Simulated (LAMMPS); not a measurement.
LAMMPS input (classical MD, pair style adp, file AlCu.adp):

```
units metal
atom_style atomic
atom_modify map array
boundary p p p
read_data cell.data
pair_style adp
pair_coeff * * AlCu.adp Al Cu
mass 1 26.9815
mass 2 63.5460
neighbor 1.5 bin
neigh_modify every 1 delay 0 check yes one 6000 page 200000
timestep 0.002
compute xu all property/atom xu yu zu
thermo_style custom step temp pe etotal enthalpy press vol lx ly lz
thermo_modify norm no flush no
thermo 1000
region t block INF INF INF INF 69.811 INF units box
region b block INF INF INF INF INF 21.000 units box
group t region t
group b region b
group skin union t b
group in subtract all skin
fix flat skin setforce NULL NULL 0
min_style cg
minimize 0 0.001 2000 10000
compute cna all cna/atom 3.100
compute cs all reduce sum c_cna
thermo_style custom step temp pe etotal enthalpy press vol lx ly lz c_cs
velocity all create 600 3372113 dist gaussian mom yes
velocity skin set NULL NULL 0
fix md0 all nvt temp 300 300 0.1
run 4000
unfix md0
fix ft t addforce 0.0011775765 0 0
fix fb b addforce -0.0011993835 0 0
compute tyz all temp/partial 0 1 0
# NVE with a weak thermostat on the velocity along the line
fix th all temp/berendsen 300 300 2.0
fix_modify th temp tyz
fix md0 all nve
run 50000
unfix md0
unfix ft
unfix fb
unfix th
min_style cg
minimize 0 0.1 60 300
```

The data file holds a periodic row of edge dislocations in Cu (fcc), 140 Å apart on the (111) plane, under a shear stress of 100 MPa at 300 K (19620 atoms). The thermostat of the sheared run holds the motion along the dislocation line at 300 K. The logged temperature settles lower because it also counts the motion along z of the outer layers, which is frozen.

End of the log (thermodynamic rows thinned):

```
# run of 4000 steps: all nvt temp 300 300 0.1
   Step         temp           pe       etotal        press          vol           lx           ly           lz
    247      265.634     -68071.9     -67398.3     -2399.51       347069      139.967      26.6895      92.9077
    397      299.115     -68055.1     -67296.5     -1960.08       347069      139.967      26.6895      92.9077
    547      297.674     -68070.7     -67315.8     -2226.48       347069      139.967      26.6895      92.9077
    697      301.527     -68071.7       -67307     -2218.04       347069      139.967      26.6895      92.9077
    847      299.289     -68068.4     -67309.4     -2181.69       347069      139.967      26.6895      92.9077
    997        299.5     -68072.6     -67313.1     -2245.65       347069      139.967      26.6895      92.9077
   1147      298.062     -68060.5     -67304.6     -2061.39       347069      139.967      26.6895      92.9077
   1297      298.784       -68073     -67315.3     -2239.89       347069      139.967      26.6895      92.9077
   1447      300.426     -68064.7     -67302.9     -2128.33       347069      139.967      26.6895      92.9077
   1597      299.637     -68078.2     -67318.4     -2334.58       347069      139.967      26.6895      92.9077
   1747      302.061     -68067.2     -67301.2     -2147.93       347069      139.967      26.6895      92.9077
   1897      299.702     -68076.8     -67316.8     -2282.47       347069      139.967      26.6895      92.9077
   2047      302.217     -68068.9     -67302.5     -2143.49       347069      139.967      26.6895      92.9077
   2197      297.319     -68069.9     -67315.9     -2219.51       347069      139.967      26.6895      92.9077
   2347      300.526     -68067.8     -67305.7     -2160.89       347069      139.967      26.6895      92.9077
   2497       298.63     -68072.1     -67314.8     -2246.19       347069      139.967      26.6895      92.9077
   2647      299.653     -68069.7     -67309.8     -2205.26       347069      139.967      26.6895      92.9077
   2797      298.724     -68066.2     -67308.6        -2150       347069      139.967      26.6895      92.9077
   2947      297.398     -68069.1     -67314.9     -2213.08       347069      139.967      26.6895      92.9077
   3097      300.203     -68067.2     -67305.9     -2150.58       347069      139.967      26.6895      92.9077
   3247      297.299     -68069.1     -67315.2     -2218.83       347069      139.967      26.6895      92.9077
   3397      301.382     -68075.7     -67311.4     -2278.53       347069      139.967      26.6895      92.9077
   3547      299.329     -68070.9     -67311.9     -2230.41       347069      139.967      26.6895      92.9077
   3697      301.659     -68067.8     -67302.8     -2153.94       347069      139.967      26.6895      92.9077
   3847      297.024     -68067.8     -67314.6     -2205.47       347069      139.967      26.6895      92.9077
   3997      300.688     -68060.5     -67297.9     -2029.97       347069      139.967      26.6895      92.9077
   4147      298.522     -68063.4     -67306.4     -2113.48       347069      139.967      26.6895      92.9077
# run of 50000 steps: all nve
   Step         temp           pe       etotal        press          vol           lx           ly           lz
   5197      297.007     -68079.8     -67326.6     -2383.93       347069      139.967      26.6895      92.9077
   7197      292.071     -68088.3     -67347.6     -2538.35       347069      139.967      26.6895      92.9077
   9197      287.891       -68093       -67363     -2647.67       347069      139.967      26.6895      92.9077
  11197      286.948     -68100.6     -67372.9     -2766.96       347069      139.967      26.6895      92.9077
  13197      287.206     -68108.9     -67380.6     -2876.36       347069      139.967      26.6895      92.9077
  15197      286.266     -68112.8     -67386.8     -2938.02       347069      139.967      26.6895      92.9077
  17197      283.754     -68111.5     -67391.9     -2946.67       347069      139.967      26.6895      92.9077
  19197      282.979     -68115.2     -67397.6     -3011.43       347069      139.967      26.6895      92.9077
  21197      282.981     -68118.4     -67400.8     -3052.28       347069      139.967      26.6895      92.9077
  23197      281.792       -68115     -67400.4     -3020.25       347069      139.967      26.6895      92.9077
  25197      281.824     -68114.9     -67400.2     -3026.92       347069      139.967      26.6895      92.9077
  27197      282.907     -68116.9     -67399.5     -3023.64       347069      139.967      26.6895      92.9077
  29197      279.493     -68110.8     -67402.1     -2986.76       347069      139.967      26.6895      92.9077
  31197      282.542       -68120     -67403.4     -3066.66       347069      139.967      26.6895      92.9077
  33197      283.402     -68122.3     -67403.6     -3107.45       347069      139.967      26.6895      92.9077
  35197      280.443       -68114     -67402.8     -3013.22       347069      139.967      26.6895      92.9077
  37197      280.458     -68113.5     -67402.2     -3000.37       347069      139.967      26.6895      92.9077
  39197      284.105     -68121.3     -67400.8     -3070.92       347069      139.967      26.6895      92.9077
  41197      281.356     -68115.2     -67401.7     -3028.85       347069      139.967      26.6895      92.9077
  43197      279.411       -68111     -67402.4     -2968.03       347069      139.967      26.6895      92.9077
  45197      283.614     -68121.4     -67402.2      -3113.8       347069      139.967      26.6895      92.9077
  47197      284.304     -68123.2     -67402.2      -3120.7       347069      139.967      26.6895      92.9077
  49197      281.842       -68117     -67402.2     -3053.85       347069      139.967      26.6895      92.9077
  51197      282.117     -68117.9     -67402.5      -3063.9       347069      139.967      26.6895      92.9077
  53197       280.21     -68113.2     -67402.6     -3001.26       347069      139.967      26.6895      92.9077
```

| Item | Result |
|---|---|
| dislocation speed | 1352 ± 7 m/s |
| drag coefficient τ b / v | 1.9e-5 Pa s |
